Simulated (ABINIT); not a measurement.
**Worked example: self-consistent single point of NaTlO (P6_3mc, 6 atoms in the cell) in ABINIT**

Method: PBEsol, norm-conserving pseudopotentials (PseudoDojo nc-sr-04 PBEsol standard) (plane waves; ABINIT).

Input:

```
# NaTlO, PseudoDojo nc-sr-04 PBEsol standard
pp_dirpath "./"
pseudos "Na.upf, Tl.upf, O.upf"
acell 3*1.0 Angstrom
rprim
         3.4843898518    0.0000000344    0.0000000000
        -1.7421949557    3.0175701112    0.0000000000
         0.0000000000    0.0000000000   11.3945900000
natom 6
ntypat 3
znucl 11 81 8
typat 1 1 2 2 3 3
xcart
         1.7421949160    1.0058567266   10.1855100551
        -0.0000000199    2.0117134189    4.4882150551
        -0.0000000199    2.0117134189    1.3185819548
         1.7421949160    1.0058567266    7.0158769548
         0.0000000000    0.0000000000   11.2852019360
         0.0000000000    0.0000000000    5.5879069360
      Angstrom
ecut 44
occopt 1
nband 31
kptopt 1
ngkpt 7 7 2
nshiftk 1
shiftk 0 0 0
nstep 50
tolvrs 1.0e-12
diemac 9
prtwf 0
prtden 0
enunit 2
```

Output (repeated stretches shortened):

```
 Symmetries : space group P6_3 m c (#186); Bravais hP (primitive hexag.)

 -outvars: echo values of preprocessed input variables --------
            acell      1.8897261329E+00  1.8897261329E+00  1.8897261329E+00 Bohr
           diemac      9.00000000E+00
             ecut      4.40000000E+01 Hartree
           enunit           2
              ixc     -116133
         kptrlatt        7    0    0      0    7    0      0    0    2
          kptrlen      4.30653090E+01
            natom           6
            nband          31
            ngfft          40      40     135
             nkpt          16
            nstep          50
             nsym          12
           ntypat           3
            rprim      3.4843898518E+00  3.4400000000E-08  0.0000000000E+00
                      -1.7421949557E+00  3.0175701112E+00  0.0000000000E+00
                       0.0000000000E+00  0.0000000000E+00  1.1394590000E+01
          spgroup         186
           tolvrs      1.00000000E-12
            typat      1  1  2  2  3  3
             xred      6.6666666666E-01  3.3333333332E-01  8.9389000000E-01
                       3.3333333333E-01  6.6666666665E-01  3.9389000000E-01
                       3.3333333333E-01  6.6666666665E-01  1.1572000000E-01
                       6.6666666666E-01  3.3333333332E-01  6.1572000000E-01
                      -8.2847432618E-12 -1.6569523531E-11  9.9040000000E-01
                      -8.2847432618E-12 -1.6569523531E-11  4.9040000000E-01
            znucl       11.00000   81.00000    8.00000

== DATASET  1 ==================================================================

 Real(R)+Recip(G) space primitive vectors, cartesian coordinates (Bohr,Bohr^-1):
 R(1)=  6.5845426  0.0000001  0.0000000  G(1)=  0.1518708  0.0876827  0.0000000
 R(2)= -3.2922713  5.7023811  0.0000000  G(2)= -0.0000000  0.1753653  0.0000000
 R(3)=  0.0000000  0.0000000 21.5326545  G(3)=  0.0000000  0.0000000  0.0464411
 Unit cell volume ucvol=  8.0849888E+02 bohr^3
 Angles (23,13,12)=  9.00000000E+01  9.00000000E+01  1.20000000E+02 degrees

 getcut: wavevector=  0.0000  0.0000  0.0000  ngfft=  40  40 135
         ecut(hartree)=     44.000   => boxcut(ratio)=   2.03443

12 -116133 1 -1 2016                          pspcod,pspxc,lmax,lloc,mmax
     nproj     2     2     0

12 -116133 2 -1 2008                          pspcod,pspxc,lmax,lloc,mmax
     nproj     2     2     2

12 -116133 2 -1 936                           pspcod,pspxc,lmax,lloc,mmax
     nproj     2     2     1

   5.91376012E+03                                ecore*ucvol(ha*bohr**3)

_setup2: Arith. and geom. avg. npw (full set) are   11269.378   11269.362

--- !BeginCycle
solver: {iscf: 7, nstep: 50, nline: 4, wfoptalg: 0, }
tolerances: {tolvrs: 1.00E-12, }
...

     iter   Etot(hartree)      deltaE(h)  residm     vres2
 ETOT  1  -244.34235925460    -2.443E+02 2.501E-01 3.401E+03
 ETOT  2  -245.11051673102    -7.682E-01 2.948E-02 3.792E+03
 ETOT  3  -245.50747837545    -3.970E-01 6.438E-03 1.368E+03
 ETOT  4  -245.56250269090    -5.502E-02 3.199E-03 9.901E+02
 ETOT  5  -245.58543292046    -2.293E-02 1.965E-03 6.762E+02
 ETOT  6  -245.65536062218    -6.993E-02 1.003E-03 4.904E+01
   [... 8 lines left out ...]
 ETOT 15  -245.65783497143    -1.023E-11 9.171E-06 1.061E-09
 ETOT 16  -245.65783497144    -5.940E-12 2.860E-06 2.991E-10
 ETOT 17  -245.65783497144    -3.553E-12 2.689E-06 2.345E-12
 ETOT 18  -245.65783497143     1.265E-11 1.388E-06 2.616E-12
 ETOT 19  -245.65783497143    -6.310E-12 1.709E-06 1.394E-13

 At SCF step   19       vres2   =  1.39E-13 < tolvrs=  1.00E-12 =>converged.

 Cartesian components of stress tensor (hartree/bohr^3)
  sigma(1 1)=  1.29526888E-05  sigma(3 2)=  0.00000000E+00
  sigma(2 2)=  1.29526885E-05  sigma(3 1)=  0.00000000E+00
  sigma(3 3)=  1.27235084E-06  sigma(2 1)=  2.61981537E-14

 ----iterations are completed or convergence reached----

 reduced coordinates (array xred) for    6 atoms
       0.666666666658      0.333333333317      0.893890000000
       0.333333333325      0.666666666650      0.393890000000
       0.333333333325      0.666666666650      0.115720000000
       0.666666666658      0.333333333317      0.615720000000
      -0.000000000008     -0.000000000017      0.990400000000
      -0.000000000008     -0.000000000017      0.490400000000
 cartesian forces (eV/Angstrom) at end:
    1     -0.00000000000000     0.00000000000000    -0.00366712944846
    2     -0.00000000000000     0.00000000000000    -0.00366712944846
    3      0.00000000000000     0.00000000000000    -0.06876459614972
    4     -0.00000000000000     0.00000000000000    -0.06876459614972
    5     -0.00000000000000    -0.00000000000000     0.07243172559819
    6      0.00000000000000    -0.00000000000000     0.07243172559819
 frms,max,avg= 3.3313948E-02 7.2431726E-02   0.000E+00  0.000E+00 -1.331E-05 e/A
 length scales=  1.889726132886  1.889726132886  1.889726132886 bohr
              =  1.000000000000  1.000000000000  1.000000000000 angstroms
 Fermi (or HOMO) energy (hartree) =   0.07620   Average Vxc (hartree)=  -0.34506
 Eigenvalues (hartree) for nkpt=  16  k points:
 kpt#   1, nband= 31, wtk=  0.01020, kpt=  0.0000  0.0000  0.0000 (reduced coord)
  -1.76036   -1.76036   -0.73774   -0.73768   -0.73414   -0.73414   -0.73413   -0.73413
  -0.51196   -0.51165   -0.29184   -0.29154   -0.28736   -0.28736   -0.28735   -0.28735
  -0.27733   -0.27733   -0.27731   -0.27731   -0.14532   -0.13917    0.01926    0.05061
   0.05061    0.05065    0.05065    0.05557    0.11178    0.18370    0.26269
 prteigrs : prtvol=0 or 1, do not print more k-points.

 Fermi (or HOMO) energy (eV) =   2.07343   Average Vxc (eV)=  -9.38951
 Eigenvalues (   eV  ) for nkpt=  16  k points:
 kpt#   1, nband= 31, wtk=  0.01020, kpt=  0.0000  0.0000  0.0000 (reduced coord)
 -47.90185  -47.90184  -20.07501  -20.07319  -19.97685  -19.97685  -19.97678  -19.97678
 -13.93124  -13.92277   -7.94150   -7.93308   -7.81948   -7.81948   -7.81920   -7.81920
  -7.54640   -7.54640   -7.54602   -7.54602   -3.95438   -3.78712    0.52397    1.37721
   1.37721    1.37832    1.37832    1.51212    3.04177    4.99873    7.14803
 prteigrs : prtvol=0 or 1, do not print more k-points.

--- !EnergyTerms
comment             : Components of total free energy in Hartree
kinetic             :  1.40319743939989E+02
hartree             :  7.48161198764538E+01
xc                  : -5.98232203339571E+01
Ewald energy        : -1.42488615920514E+02
psp_core            :  7.31449389856308E+00
local_psp           : -2.10036835024566E+02
non_local_psp       : -5.57595214074031E+01
total_energy        : -2.45657834971435E+02
total_energy_eV     : -6.68468964562424E+03
band_energy         : -2.35234391973215E+01
...

-Cartesian components of stress tensor (GPa)         [Pressure= -2.6653E-01 GPa]
- sigma(1 1)=  3.81081198E-01  sigma(3 2)=  0.00000000E+00
- sigma(2 2)=  3.81081188E-01  sigma(3 1)=  0.00000000E+00
- sigma(3 3)=  3.74338477E-02  sigma(2 1)=  7.70776163E-10

 Calculation completed.
```

The run converged in 19 iterations.

The starting cell comes from a database of computed structures (which also holds hypothetical and non-ambient phases and stackings), without a prior relaxation at this level.

Cost on one core of a shared machine: roughly 3 min.
